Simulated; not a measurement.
The reference is ZnSnP2 in the chalcopyrite structure (space group I-42d, No. 122; a = 5.702 Å, c = 11.436 Å). Axes: x, y, z lie along a, b, c of the conventional cell.

Structures relaxed with the program, PBE, PAW, cutoff 420 eV, without spin-orbit coupling.

Base:

Simulated powder pattern, Cu Kα1, λ = 1.54056 Å (kinematic, ideal powder, no thermal factors, no anomalous dispersion; the 14 strongest lines at most, above 2 %, up to 2θ = 90°):

| 2θ (°) | I/Imax (%) | hkl |
|---|---|---|
| 17.36 | 5.9 | (101) |
| 27.04 | 100 | (112) |
| 31.26 | 7.0 | (004) |
| 31.35 | 14 | (200) |
| 44.86 | 38 | (204) |
| 44.92 | 19 | (220) |
| 53.11 | 15 | (116) |
| 53.22 | 29 | (312) |
| 55.75 | 5.7 | (224) |
| 65.41 | 5.8 | (400) |
| 72.04 | 11 | (316) |
| 82.69 | 6.1 | (228) |
| 82.82 | 12 | (424) |
| 89.15 | 6.5 | (512) |

After one change:

Simulated powder pattern, Cu Kα1, λ = 1.54056 Å (kinematic, ideal powder, no thermal factors, no anomalous dispersion; the 14 strongest lines at most, above 2 %, up to 2θ = 90°):

| 2θ (°) | I/Imax (%) |
|---|---|
| 26.91 | 100 |
| 27.17 | 99 |
| 31.26 | 14 |
| 31.35 | 28 |
| 44.53 | 20 |
| 44.86 | 38 |
| 44.93 | 38 |
| 45.20 | 19 |
| 52.89 | 15 |
| 53.00 | 15 |
| 53.15 | 15 |
| 53.29 | 14 |
| 53.33 | 14 |
| 53.44 | 15 |

Problem. What was done to the base?
A) biaxial strain +4.05 %, plane normal [001], relaxed out of plane
B) tensor shear ε_xy = +3.50 %
C) uniaxial strain ε_zz = −0.45 %
D) tensor shear ε_xz = +0.71 %

Solution. D, tensor shear ε_xz = +0.71 %. Its volume per atom is 23.24 Å³ against 23.24 Å³, and its space group is C2 (No. 5).

Stability against distortions was not tested.
